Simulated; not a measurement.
A structure of fcc Pb (1 1 0) on tetragonal ZrO2 (1 0 0) (film strained to the substrate, started from cuts of the bulks and a machine-learned relaxation; slabs Zr8O16 and Pb6, which can lie off the formulas) off equilibrium:

```
CELL_PARAMETERS angstrom
      5.28288     0.00000     0.35237
      0.00000     3.62105    -0.00283
      1.34049    -0.32342    27.63486
ATOMIC_POSITIONS crystal
  Zr 0.39647 0.49964 0.05724
  Zr 0.88094 0.00229 0.10013
  O  0.18535 0.99721 0.04296
  O  0.65131 0.99574 0.04550
  O  0.09107 0.50343 0.10959
  O  0.60562 0.50295 0.11576
  Zr 0.49001 0.51069 0.19408
  Zr 0.97668 0.01507 0.24065
  O  0.29679 0.00989 0.18579
  O  0.77971 0.00919 0.17936
  O  0.17265 0.51584 0.24852
  O  0.69076 0.51631 0.25382
  Zr 0.56384 0.52379 0.33178
  Zr 0.05049 0.02820 0.37827
  O  0.36780 0.02302 0.32381
  O  0.84962 0.02247 0.31853
  O  0.24377 0.52900 0.38655
  O  0.76100 0.52953 0.39303
  Zr 0.66059 0.53704 0.47242
  Zr 0.14378 0.04120 0.51507
  O  0.44984 0.03598 0.46290
  O  0.93522 0.03564 0.45654
  O  0.35684 0.54209 0.52960
  O  0.89130 0.54231 0.52683
  Pb 0.84096 0.65948 0.68343
  Pb 0.35946 0.15851 0.64968
  Pb 0.79966 0.64071 0.80862
  Pb 0.31921 0.13296 0.76668
  Pb 0.82001 0.70277 0.92528
  Pb 0.33552 0.20334 0.89316
```

The numbers are results of PBE (plane waves to 420 eV, PAW), not measurements. Scalar-relativistic, without spin–orbit coupling; the runs are not spin-polarised. Its k-point mesh 6×9×1, Fermi–Dirac width 0.05 eV.

What forces act on the atoms (eV/Å, in the order given), and what is the pressure?


| atom | Fx | Fy | Fz |
|---|---|---|---|
| Zr1 | -0.244 | -0.036 | 0.485 |
| Zr2 | 0.203 | 0.000 | -0.405 |
| O3 | -0.010 | -0.003 | 0.175 |
| O4 | 0.100 | 0.000 | 0.186 |
| O5 | 0.070 | 0.004 | -0.277 |
| O6 | -0.082 | 0.006 | -0.069 |
| Zr7 | -0.349 | 0.000 | -0.180 |
| Zr8 | 0.416 | 0.000 | -0.349 |
| O9 | -0.087 | 0.000 | 0.301 |
| O10 | 0.107 | 0.004 | 0.489 |
| O11 | -0.052 | 0.000 | -0.083 |
| O12 | -0.113 | 0.000 | -0.118 |
| Zr13 | -0.420 | 0.000 | 0.360 |
| Zr14 | 0.346 | 0.000 | 0.193 |
| O15 | 0.054 | 0.000 | 0.082 |
| O16 | 0.116 | 0.000 | 0.109 |
| O17 | 0.093 | -0.001 | -0.304 |
| O18 | -0.113 | 0.000 | -0.504 |
| Zr19 | -0.218 | -0.003 | 0.422 |
| Zr20 | 0.298 | -0.009 | -0.473 |
| O21 | -0.078 | 0.000 | 0.273 |
| O22 | 0.064 | -0.001 | 0.058 |
| O23 | 0.003 | 0.001 | -0.201 |
| O24 | -0.090 | -0.004 | -0.217 |
| Pb25 | -0.141 | 0.006 | 0.197 |
| Pb26 | 0.113 | 0.026 | -0.250 |
| Pb27 | -0.064 | -0.015 | -0.052 |
| Pb28 | 0.075 | -0.002 | 0.105 |
| Pb29 | -0.127 | 0.053 | 0.319 |
| Pb30 | 0.130 | -0.026 | -0.272 |

Pressure: -2.46 GPa.
